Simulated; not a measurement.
Structure of liquid or glassy (it is in mid-quench) Hf18O36Cu (periodic cell): The frame is taken from the quench, at a set temperature of 2392 K (mean kinetic temperature of the ramp that ends there 2518 K), run with the CHGNet potential and a short-range wall. O atoms were pushed apart under 1.9 Å during the dynamics, to hinder bonds among them. The volume is set by the preparation, not predicted. It is a model cell: composition and starting density were chosen by hand, and all elements were melted together. Levels lie close to the Fermi energy in this frame, and no moments were tried. The stretch lasted under a few ps.

```xyz
55
Lattice="8.9214 0.0000 0.0000 0.0000 8.9214 0.0000 0.0000 0.0000 8.9214" Properties=species:S:1:pos:R:3 pbc="T T T"
Hf     6.8458     4.4619     0.5018
Hf     4.2391     6.5473     0.8095
Hf     2.5010     6.9007     3.9197
Hf     3.9231     3.8997     2.8092
Hf     6.5286     3.1234     5.5267
Hf     5.6726     7.1491     6.6288
Hf     7.8061     1.5305     2.9129
Hf     5.1795     1.4327     0.2431
Hf     7.9550     7.7413     0.9134
Hf     0.0291     5.3899     6.8547
Hf     2.4395     1.6534     4.9064
Hf     5.4234     8.9096     3.7471
Hf     0.0709     5.1235     3.0671
Hf     2.2549     0.7207     1.7150
Hf     2.6841     8.2787     7.3202
Hf     8.8178     8.4110     6.1608
Hf     2.9511     3.2977     7.8075
Hf     8.5576     1.8076     8.4309
O      2.9596     3.3011     5.8509
O      3.3305     4.6910     0.2733
O      6.1633     6.3759     8.6750
O      7.0581     0.8425     0.4414
O      4.5738     8.4722     8.0488
O      3.8344     0.4877     5.7590
O      3.7680     6.8388     6.2796
O      1.2923     0.6825     7.0806
O      7.7085     3.7822     4.0080
O      4.8651     2.8684     7.4988
O      4.8761     8.3276     1.5532
O      1.8348     8.1756     5.2323
O      0.8256     5.6116     5.0128
O      7.3096     5.8587     2.0402
O      7.4470     3.8031     7.3046
O      1.0116     6.9867     7.0586
O      3.0626     2.1624     2.7094
O      2.1543     4.8002     3.2039
O      0.5710     1.1776     4.1209
O      8.7787     5.8834     0.1008
O      6.3834     8.2122     5.1205
O      7.1854     8.5294     2.4482
O      6.1493     1.8005     3.8848
O      4.3556     5.9486     2.8677
O      7.3233     6.1571     6.3974
O      0.5135     0.2926     0.8153
O      5.4064     2.8998     1.5726
O      7.5517     1.3620     6.2499
O      0.8568     7.1191     2.8079
O      3.1665     8.7390     3.2115
O      2.8835     1.5879     8.9193
O      2.4262     7.4912     0.2408
O      0.8405     3.3631     8.3048
O      8.3322     2.8594     1.4341
O      7.7027     8.0986     7.7388
O      5.0442     3.7345     4.3047
Cu     1.4338     5.5155     0.8907
```

Calculation: PBE, scalar-relativistic without spin-orbit coupling (plane waves to 420 eV, PAW). Sampling: the zone centre alone; Fermi-Dirac width 0.1 eV; no spin polarisation, though the count of electrons is odd. One k-point is coarse where levels lie close to the Fermi energy, as here: forces can move by some tenths of an eV/Å on a denser mesh.

Problem. What static pressure (without the ions' kinetic part) does the frame have on this sampling and cutoff?

Solution. 3.47 GPa

Problem. Give the DFT forces beside those of the CHGNet potential, and the mean absolute difference of the components.

Solution. 
```tsv
atom	Fx	Fy	Fz	Fx CHGNet	Fy CHGNet	Fz CHGNet
Hf1	1.44	1.67	-0.01	1.59	1.78	-0.24
Hf2	0.89	2.55	0.16	0.41	2.64	0.19
Hf3	-1.00	-1.62	1.01	-0.49	-1.07	1.46
Hf4	2.03	2.48	-0.68	1.70	2.26	0.43
Hf5	0.30	-0.95	1.00	0.08	-0.80	0.66
Hf6	-0.93	2.23	3.58	-1.14	1.97	3.31
Hf7	3.76	1.60	-0.89	3.10	1.27	-0.32
Hf8	-0.86	-2.03	-2.19	-1.15	-2.24	-2.16
Hf9	0.62	-2.71	-3.48	0.54	-2.45	-3.55
Hf10	1.13	-3.38	1.03	0.85	-2.64	0.96
Hf11	0.65	-2.84	-0.03	1.07	-2.16	0.11
Hf12	-4.31	-0.49	-3.71	-4.08	-0.09	-3.50
Hf13	-0.12	0.14	2.23	-0.23	0.10	2.37
Hf14	-0.26	-3.02	-1.42	-0.04	-2.71	-1.66
Hf15	2.13	-1.59	-1.54	2.48	-1.82	-1.56
Hf16	-1.54	1.56	-2.00	-1.38	1.46	-1.68
Hf17	-1.10	0.06	0.43	-0.93	0.07	0.19
Hf18	1.01	-0.26	-2.73	1.25	-0.54	-2.62
O19	-2.20	-0.30	-0.60	-2.23	-0.69	-0.89
O20	0.22	1.01	0.88	0.37	1.03	1.22
O21	-2.24	-1.86	0.97	-2.23	-2.38	1.53
O22	-1.76	0.91	0.42	-1.82	1.31	0.22
O23	2.08	0.04	-0.23	2.28	0.64	0.29
O24	0.57	2.20	-1.60	0.42	2.02	-1.71
O25	0.52	-2.23	-1.20	0.50	-2.32	-1.24
O26	-2.98	3.52	-0.09	-3.17	3.71	0.00
O27	1.12	-0.59	0.72	1.43	-0.36	0.49
O28	1.99	-1.20	1.66	2.27	-1.53	1.93
O29	0.32	1.86	1.02	-0.01	1.55	0.88
O30	-1.29	0.68	-0.01	-1.29	0.45	-0.04
O31	-0.90	-0.26	-1.00	-1.21	-0.32	-1.14
O32	0.25	-1.32	-0.07	0.27	-1.39	-0.20
O33	-0.62	0.08	1.82	-0.54	0.14	2.10
O34	1.05	1.03	1.42	0.76	1.14	1.14
O35	-1.43	0.23	1.91	-1.51	0.11	1.89
O36	-1.11	-0.65	-1.21	-0.84	-0.68	-1.47
O37	-1.27	0.75	-1.71	-1.37	0.76	-1.69
O38	-1.76	-0.97	-0.69	-1.73	-0.95	-0.08
O39	1.99	-1.48	1.44	1.65	-1.47	1.03
O40	-1.13	2.13	4.93	-0.80	2.21	4.65
O41	-0.35	-2.44	0.08	0.05	-2.54	-0.17
O42	-0.69	1.86	-1.50	-0.50	1.66	-1.72
O43	-0.51	-0.92	-2.50	-0.29	-0.87	-2.41
O44	-0.70	0.87	0.59	-1.08	1.05	0.54
O45	0.55	1.34	-1.08	0.78	1.41	-1.59
O46	0.77	1.28	0.57	0.78	1.22	0.81
O47	-0.50	-0.31	-0.76	-0.69	-0.53	-1.09
O48	0.80	-1.02	1.07	0.90	-0.97	0.93
O49	1.54	-0.45	0.81	1.76	-0.41	0.76
O50	1.30	-0.65	2.11	1.60	-0.69	2.31
O51	1.67	0.68	-1.68	1.42	0.58	-1.44
O52	-0.84	0.95	0.07	-1.17	0.69	0.12
O53	0.38	1.09	0.89	0.53	0.96	0.65
O54	-0.29	0.84	1.97	-0.69	0.77	1.51
Cu55	1.60	-0.13	-0.18	1.76	-0.35	-0.54
```
(forces in eV/Å)
Mean absolute difference 0.220 eV/Å against an r.m.s. DFT component of 1.55 eV/Å.
